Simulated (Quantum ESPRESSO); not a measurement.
**Variants of one calculation on FeS₂ (Pnnm, 6 atoms in the cell)**

```xyz
6
Lattice="4.4446 0.0000 0.0000 0.0000 5.4246 0.0000 0.0000 0.0000 3.3864" Properties=species:S:1:pos:R:3 pbc="T T T"
Fe     0.0000     0.0000     0.0000
Fe     2.2223     2.7123     1.6932
S      0.8907     2.0543     0.0000
S      3.5539     3.3703     0.0000
S      3.1130     0.6580     1.6932
S      1.3316     4.7666     1.6932
```
Moments meant for the start (each program seeds them in its own way; μB, in the order of the atoms Fe Fe S S S S): 4.0 4.0 0.0 0.0 0.0 0.0.

Base run A: PBE, PSlibrary ultrasoft (PBE) pseudopotentials (Quantum ESPRESSO), self-consistent single point.

Its settings: ecutwfc = 55 Ry; ecutrho = 330 Ry; occupations = smearing; smearing = gauss; degauss = 0.0073499 Ry; nspin = 2; potentials = {Fe: Fe.pbe-n-rrkjus_psl.1.0.0.UPF, S: S.pbe-n-rrkjus_psl.1.0.0.UPF}; K_POINTS = automatic 5 4 6 0 0 0; conv_thr = 1e-10 Ry; mixing_beta = 0.2.

The starting cell comes from a database of published, mostly measured structures (it also holds non-ambient and calculated ones), without a prior relaxation at this level. The starting moments vanished: the run ended non-magnetic, which need not be the lowest state.

ΔF is the free energy per atom less that of run A. A dash stands where there is no value to compare (another energy zero or no entropy term, no result, no spin, no clean gap, or a mesh too coarse for one). Total energies depend on the potentials, the functional and any Hubbard or dispersion term, so they are compared only between runs that share all of them.

Runs:
- B: ecutwfc: 55 Ry → 22 Ry; ecutrho: 330 Ry → 132 Ry
- C: nosym: default → true
- D: smearing: gauss → cold; degauss: 0.0073499 Ry → 0.02205 Ry
- E: input_dft: default → rpbe [RPBE]
- F: conv_thr: 1e-10 Ry → default
- G: mixing_beta: 0.2 → 0.5

```json
[
 {"run": "A", "ΔF (meV/atom)": "0.00", "pressure (GPa)": "-0.31", "largest force (eV/Å)": "0.379", "gap on the mesh (eV)": "0.833", "k-points": "36"},
 {"run": "B", "ΔF (meV/atom)": "859.3", "pressure (GPa)": "-53.14", "largest force (eV/Å)": "0.375", "gap on the mesh (eV)": "0.756", "k-points": "36"},
 {"run": "C", "ΔF (meV/atom)": "0.00", "pressure (GPa)": "-0.32", "largest force (eV/Å)": "0.379", "gap on the mesh (eV)": "0.833", "k-points": "62"},
 {"run": "D", "ΔF (meV/atom)": "10.6", "pressure (GPa)": "-0.58", "largest force (eV/Å)": "0.392", "gap on the mesh (eV)": "–", "k-points": "36"},
 {"run": "E", "ΔF (meV/atom)": "–", "pressure (GPa)": "2.80", "largest force (eV/Å)": "0.299", "gap on the mesh (eV)": "0.854", "k-points": "36"},
 {"run": "F", "ΔF (meV/atom)": "0.00", "pressure (GPa)": "-0.25", "largest force (eV/Å)": "0.378", "gap on the mesh (eV)": "0.831", "k-points": "36"},
 {"run": "G", "ΔF (meV/atom)": "0.00", "pressure (GPa)": "-0.32", "largest force (eV/Å)": "0.379", "gap on the mesh (eV)": "0.833", "k-points": "36"}
]
```

Run D against A: The free energy goes up by 10.6 meV/atom, the pressure goes from -0.31 to -0.58 GPa and the largest force goes from 0.379 to 0.392 eV/Å.

Run E against A: The pressure goes from -0.31 to 2.80 GPa, the largest force goes from 0.379 to 0.299 eV/Å and the gap on the mesh goes from 0.833 to 0.854 eV.

Run B against A: The free energy rises by 859 meV/atom, the pressure goes from -0.31 to -53.14 GPa, the largest force moves little (0.379 to 0.375 eV/Å) and the gap on the mesh goes from 0.833 to 0.756 eV.
